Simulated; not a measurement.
A 73-atom cell of Al interstitial in alpha quartz, charge +2, off equilibrium (a step of a relaxation). These are PBE, PAW (plane waves to 420 eV) values and carry that method's errors. 2×2×2 Γ-centred k-points, spin-polarised from a moment of 1 μB. The relaxation began from the geometry relaxed at the charge before, with small random moves. Other starts of this defect can end lower.

```
73
Lattice="10.042 0.000 0.000 -5.021 8.697 0.000 0.000 0.000 11.019" Properties=species:S:1:pos:R:3 pbc="T T T"
Si    -1.365     2.214     1.803
Si     2.254    -0.133     3.644
Si     1.271     2.418     0.125
O     -1.238     3.366     2.960
O      0.073     1.927     1.099
O      1.174     0.884     4.313
O      0.729     3.485     4.732
O      3.435     0.781     2.875
O      2.551     2.742     1.128
Si    -1.058     1.930     7.481
Si     2.437     0.103     9.276
Si     1.191     2.076     5.383
O     -0.969     3.155     8.526
O      0.383     1.707     6.742
O      1.625     1.249    10.073
O      0.903     3.780    10.341
O      3.380     0.822     8.119
O      2.856     2.150     5.788
Si    -3.651     6.226     1.690
Si    -0.177     4.363     3.688
Si    -1.153     6.570    -0.101
O     -3.438     7.338     2.904
O     -2.223     6.001     0.997
O     -1.018     5.526     4.472
O     -1.573     8.179     4.856
O      0.830     5.034     2.615
O      0.281     6.792     0.629
Si    -3.751     6.631     7.375
Si    -0.051     4.352     9.143
Si    -1.143     6.677     5.581
O     -3.597     7.805     8.488
O     -2.320     6.350     6.637
O     -1.050     5.499     9.707
O     -1.637     8.014    10.331
O      0.857     4.976     7.939
O      0.249     7.032     6.287
Si     3.821     2.148     1.943
Si     7.323    -0.022     3.587
Si     6.216     2.282    -0.093
O      4.269     2.933     3.359
O      5.100     1.798     1.042
O      6.268     1.132     4.343
O      6.213     3.792     4.873
O      8.219     0.835     2.549
O      7.579     2.666     0.696
Si     3.752     2.108     7.273
Si     7.439    -0.060     9.282
Si     6.529     2.366     5.514
O      3.870     3.506     8.054
O      5.149     1.807     6.300
O      6.439     1.078     9.867
O      5.634     3.569    10.131
O      8.473     0.571     8.177
O      7.909     2.295     6.284
Si     1.296     6.374     1.823
Si     5.122     4.372     3.755
Si     3.788     6.573     0.038
O      1.294     7.620     2.905
O      2.790     6.099     1.247
O      4.107     5.448     4.426
O      3.264     8.000     4.706
O      5.865     4.874     2.441
O      5.287     6.763     0.650
Si     1.363     6.410     7.362
Si     4.803     4.464     9.060
Si     3.841     6.684     5.493
O      1.519     7.500     8.554
O      2.753     6.148     6.564
O      3.802     5.462     9.861
O      3.294     8.009    10.489
O      5.830     5.245     8.087
O      5.237     7.096     6.220
Al     4.314     1.264     4.603
```

Task: Which atoms (counted from 1) feel the largest forces, and how much energy is released by the end of this relaxation?

Result: 
```tsv
atom	Fx	Fy	Fz	size (eV/Å)
Si12	0.11	1.09	0.95	1.45
O6	-0.06	-1.03	-0.97	1.41
Si46	0.27	0.83	-0.96	1.29
Si56	-0.42	-0.29	1.09	1.21
O43	-0.43	0.88	-0.58	1.13
Si37	-0.64	0.04	-0.90	1.10
```
Relaxation lowers the energy by 1.58 eV.
